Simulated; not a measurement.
Consider the energy change from cell B to cell A (net 1 Cu taken out and 1 Ru added, other atoms rearranged). Reaction: cell B + Ru (hcp) → cell A + Cu (fcc). A negative value means that the right-hand side lies lower.

Cell A: a cell of composition RuSi24O48, 2.35 g/cm³, lattice held at the given values, so it may be under stress; spin state with PBE: net moment 2.0 μB a cell, k-point mesh 2×2×2.
```
CELL_PARAMETERS angstrom
     10.28639     0.00000     0.00000
      0.00000    10.28639     0.00000
      0.00000     0.00000    10.28639
ATOMIC_POSITIONS crystal
  O  0.07308 0.24965 0.09899
  O  0.14793 0.24661 0.35730
  O  0.46636 0.98113 0.61690
  Si 0.29980 0.17239 0.33913
  Si 0.30681 0.68596 0.12034
  Si 0.86224 0.46941 0.47393
  O  0.72028 0.42995 0.52633
  Si 0.93891 0.16166 0.12785
  O  0.79054 0.91745 0.30701
  Si 0.15705 0.26490 0.96166
  Si 0.52532 0.87579 0.03550
  Si 0.79089 0.62078 0.21127
  O  0.97973 0.81382 0.59777
  O  0.90078 0.20749 0.27427
  O  0.15674 0.41709 0.91242
  Si 0.05543 0.94774 0.55560
  O  0.30861 0.21365 0.98021
  Si 0.95644 0.08148 0.80081
  O  0.83067 0.71245 0.78728
  O  0.58892 0.84693 0.45374
  O  0.66594 0.69006 0.27941
  O  0.31757 0.58080 0.78560
  O  0.33597 0.54730 0.18735
  O  0.73777 0.54662 0.08314
  Si 0.45312 0.35517 0.24035
  O  0.53760 0.39085 0.10545
  O  0.32618 0.15967 0.49692
  Si 0.62742 0.47140 0.99734
  O  0.88590 0.95121 0.86299
  O  0.19514 0.90073 0.48994
  O  0.06494 0.16812 0.87710
  O  0.95880 0.00257 0.12437
  O  0.04316 0.85658 0.30897
  O  0.07094 0.63004 0.77839
  Si 0.47136 0.58552 0.74857
  O  0.50792 0.72751 0.68192
  O  0.65779 0.84829 0.94648
  O  0.49479 0.47650 0.63494
  Si 0.19604 0.89304 0.32781
  O  0.56596 0.91145 0.18700
  O  0.88736 0.73670 0.15453
  O  0.24967 0.03275 0.27719
  O  0.43482 0.74596 0.04632
  O  0.81491 0.19001 0.03540
  O  0.43268 0.98662 0.96602
  O  0.54807 0.55717 0.88710
  Si 0.73432 0.22531 0.90282
  O  0.86100 0.52778 0.32294
  O  0.52166 0.41355 0.37512
  O  0.71559 0.38074 0.90057
  O  0.58494 0.16976 0.90953
  Si 0.64820 0.84523 0.30753
  Si 0.43561 0.13531 0.60776
  Si 0.91765 0.88040 0.21855
  O  0.82720 0.17743 0.78038
  O  0.92050 0.57306 0.57741
  Si 0.42828 0.13412 0.90447
  O  0.69414 0.90283 0.69193
  Si 0.56453 0.85905 0.61043
  O  0.99180 0.06537 0.46281
  O  0.44437 0.19368 0.26354
  Si 0.18520 0.57140 0.87202
  O  0.55541 0.23512 0.57190
  O  0.19670 0.66130 0.00462
  O  0.38168 0.16294 0.75491
  Si 0.76466 0.85308 0.82628
  O  0.05671 0.03125 0.68948
  O  0.95151 0.33717 0.48509
  Si 0.95254 0.68293 0.68649
  O  0.27106 0.78371 0.24214
  Si 0.56922 0.38802 0.52527
  Si 0.99575 0.21118 0.40090
  Ru 0.23620 0.40279 0.26173
```

Cell B: a cell of composition CuSi24O48, 2.30 g/cm³, lattice held at the given values, so it may be under stress; spin state with PBE: net moment 1.0 μB a cell, k-point mesh 2×2×2.
```yaml
crystal:
  lattice:
    - [10.28639, 0.00000, 0.00000]
    - [0.00000, 10.28639, 0.00000]
    - [0.00000, 0.00000, 10.28639]
  atoms:
    - { symbol: O, position: [0.07437, 0.23495, 0.09839] }
    - { symbol: O, position: [0.13136, 0.23766, 0.36535] }
    - { symbol: O, position: [0.48186, 0.98678, 0.58823] }
    - { symbol: Si, position: [0.27588, 0.17974, 0.34110] }
    - { symbol: Si, position: [0.31899, 0.67555, 0.13110] }
    - { symbol: Si, position: [0.86231, 0.46647, 0.47347] }
    - { symbol: O, position: [0.71376, 0.45170, 0.52206] }
    - { symbol: Si, position: [0.93668, 0.15514, 0.12423] }
    - { symbol: O, position: [0.79784, 0.90300, 0.30419] }
    - { symbol: Si, position: [0.15650, 0.25651, 0.96202] }
    - { symbol: Si, position: [0.53011, 0.86872, 0.03381] }
    - { symbol: Si, position: [0.80085, 0.61254, 0.20371] }
    - { symbol: O, position: [0.98779, 0.80369, 0.59819] }
    - { symbol: O, position: [0.89286, 0.19513, 0.27055] }
    - { symbol: O, position: [0.16090, 0.41013, 0.91713] }
    - { symbol: Si, position: [0.05288, 0.94253, 0.55386] }
    - { symbol: O, position: [0.30749, 0.20099, 0.97104] }
    - { symbol: Si, position: [0.95552, 0.07839, 0.79632] }
    - { symbol: O, position: [0.83329, 0.70619, 0.78409] }
    - { symbol: O, position: [0.59823, 0.82602, 0.44856] }
    - { symbol: O, position: [0.66921, 0.68096, 0.26078] }
    - { symbol: O, position: [0.32129, 0.58055, 0.79625] }
    - { symbol: O, position: [0.35161, 0.53813, 0.20457] }
    - { symbol: O, position: [0.75473, 0.53578, 0.07347] }
    - { symbol: Si, position: [0.44343, 0.41064, 0.22944] }
    - { symbol: O, position: [0.53800, 0.40668, 0.09838] }
    - { symbol: O, position: [0.33585, 0.17026, 0.48735] }
    - { symbol: Si, position: [0.63517, 0.47499, 0.98757] }
    - { symbol: O, position: [0.88775, 0.94607, 0.85766] }
    - { symbol: O, position: [0.19502, 0.90550, 0.48664] }
    - { symbol: O, position: [0.06129, 0.16956, 0.87024] }
    - { symbol: O, position: [0.95260, 0.99584, 0.11438] }
    - { symbol: O, position: [0.05527, 0.85892, 0.29480] }
    - { symbol: O, position: [0.07384, 0.62664, 0.79031] }
    - { symbol: Si, position: [0.47124, 0.59123, 0.74731] }
    - { symbol: O, position: [0.49939, 0.73435, 0.67909] }
    - { symbol: O, position: [0.66185, 0.84186, 0.94412] }
    - { symbol: O, position: [0.48850, 0.48274, 0.63211] }
    - { symbol: Si, position: [0.20575, 0.89325, 0.32555] }
    - { symbol: O, position: [0.57171, 0.90867, 0.18487] }
    - { symbol: O, position: [0.89838, 0.72816, 0.14957] }
    - { symbol: O, position: [0.26518, 0.03314, 0.27604] }
    - { symbol: O, position: [0.44312, 0.73637, 0.05150] }
    - { symbol: O, position: [0.81526, 0.19125, 0.03047] }
    - { symbol: O, position: [0.43479, 0.97570, 0.96145] }
    - { symbol: O, position: [0.56069, 0.56678, 0.87878] }
    - { symbol: Si, position: [0.73255, 0.22041, 0.89846] }
    - { symbol: O, position: [0.86629, 0.52498, 0.32220] }
    - { symbol: O, position: [0.51542, 0.42339, 0.37117] }
    - { symbol: O, position: [0.70930, 0.37514, 0.88928] }
    - { symbol: O, position: [0.58450, 0.16238, 0.91168] }
    - { symbol: Si, position: [0.65453, 0.83389, 0.30116] }
    - { symbol: Si, position: [0.44444, 0.13906, 0.59723] }
    - { symbol: Si, position: [0.92403, 0.87341, 0.21138] }
    - { symbol: O, position: [0.82341, 0.17045, 0.77554] }
    - { symbol: O, position: [0.93153, 0.56066, 0.58147] }
    - { symbol: Si, position: [0.42932, 0.12382, 0.89879] }
    - { symbol: O, position: [0.69548, 0.89671, 0.68872] }
    - { symbol: Si, position: [0.56848, 0.85650, 0.60184] }
    - { symbol: O, position: [0.97535, 0.05196, 0.46298] }
    - { symbol: O, position: [0.35811, 0.27562, 0.24347] }
    - { symbol: Si, position: [0.18901, 0.56465, 0.88200] }
    - { symbol: O, position: [0.55987, 0.24564, 0.56607] }
    - { symbol: O, position: [0.20590, 0.64549, 0.02083] }
    - { symbol: O, position: [0.39073, 0.15075, 0.74645] }
    - { symbol: Si, position: [0.76739, 0.84697, 0.82244] }
    - { symbol: O, position: [0.05747, 0.02782, 0.68634] }
    - { symbol: O, position: [0.92814, 0.32187, 0.48632] }
    - { symbol: Si, position: [0.95945, 0.67433, 0.68926] }
    - { symbol: O, position: [0.28480, 0.77767, 0.24998] }
    - { symbol: Si, position: [0.56616, 0.39958, 0.52095] }
    - { symbol: Si, position: [0.98227, 0.19957, 0.40137] }
    - { symbol: Cu, position: [0.20155, 0.53228, 0.46771] }
```

Reference: Cu (fcc, Fm-3m), 1 atom in the cell; spin state with PBE: run without spin, k-point mesh 28×28×28 on the run's own vectors. Conventional cell: a = b = c = 3.630 Å, α = β = γ = 90.00°.

Reference: Ru (hcp, P6₃/mmc), 2 atoms in the cell; spin state with PBE: run without spin, k-point mesh 30×30×14 on the run's own vectors. Conventional cell: a = 2.722 Å, b = 2.722 Å, c = 4.294 Å, α = 90.00°, β = 90.00°, γ = 120.00°.

Plane-wave PAW calculations with the program, its default PAW set, cutoff 420 eV, 500 eV for r2SCAN. The structures are at rest with PBE, within the held lattices; other levels are single points on them. HSE06 runs on coarser k-point meshes, mended by the PBE difference between the two meshes. Some cells are metallic or hold partly filled levels, where a hybrid on a coarse mesh is less sure. Neutral cells; Fermi-Dirac smearing of at most 0.10 eV in the solids, energies taken to zero width. The lattices are those relaxed with PBE or held as stated, so at other levels the solids can be strained, which adds to the spread. Larger cells are relaxed from a start prepared with the learned potential CHGNet till forces fall under 0.03 eV/Å, which some starts already meet. A dispersion term (D3(BJ), or D4 for r2SCAN) was computed beside these levels and is taken off wherever the name lacks it. The PAW files were made for PBE and serve at the other functionals too. Space groups of crystals are read within 0.01 Å. Nuclei at rest; no vibrational terms. No structure search was made; lower ones may exist. No Hubbard U is applied. Spin states are those reached from the starting moments, not proven ground states. No correction for cell size.

Task: Give the value at the level PBE.

Result: 2.43 eV, for cell B + Ru (hcp) → cell A + Cu (fcc).

Task: How does the value move with the functional?

Result: 
```
Functional  value (eV)  less PBE
----------  ----------  --------
r2SCAN            2.20     -0.23
HSE06             2.18     -0.25
```

The levels shown span 0.25 eV, from HSE06 (2.18) to PBE (2.43).
